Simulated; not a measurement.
Base system: TiC in the rock salt structure (space group Fm-3m, No. 225; relaxed with 0.1 eV smearing).

```yaml
crystal:
  lattice:
    - [0.00000, 2.14668, 2.14668]
    - [2.14668, 0.00000, 2.14668]
    - [2.14668, 2.14668, 0.00000]
  atoms:
    - { symbol: C, position: [0.00000, 0.00000, 0.00000] }
    - { symbol: Ti, position: [0.50000, 0.50000, 0.50000] }
```

Cartesian axes are those of the cell as printed.

The values are results of PBEsol (PAW, no spin-orbit coupling), not measurements.

Perturbation: uniaxial strain ε_zz = −1.73 %, all other strain components held at zero; the atoms relax in the strained cell.

Stress of the strained cell less that of the base (GPa, compression positive):
```
    2.2     0.0     0.0
    0.0     2.2     0.0
    0.0     0.0    10.6
```

Which secant stiffness values (nonlinear terms included at this strain) does this give?

With tension counted positive, σ_ii/ε with ε = -0.0173: C33 ≈ 610 GPa, C13 ≈ 130 GPa and C23 ≈ 130 GPa.

As a check, the harmonic strain energy ½ V₀ σ:ε is 5.6 meV/atom; the computed energy rise is 5.5 meV/atom.

Relaxations can't break the symmetry they start with, and stability was not tested. Run without spin polarisation: TiC.
